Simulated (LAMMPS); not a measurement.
Surface tension of the liquid across the composition of Cu (fcc) with a share x of Cu sites Ni; each row has its own temperature. The liquid is a thin film of 2352 atoms, and x is the share in the whole film: Cu gathers at the surfaces, which leaves the interior richer in Ni than x says, clearly so at x = 0.5.

All values are model results, not measurements: classical MD, pair style eam/alloy, file CuNi.eam.alloy, run in LAMMPS.

| x | surface tension | T (K) |
|---|---|---|
| 0.1 | 1.63 ± 0.02 N/m | 1670 |
| 0.25 | 1.65 ± 0.03 N/m | 1740 |
| 0.5 | 1.85 ± 0.03 N/m | 1850 |
| 0.75 | 2.18 ± 0.03 N/m | 1960 |
| 0.9 | 2.41 ± 0.04 N/m | 2030 |

The ± values are statistical; the model's systematic error is not in them.
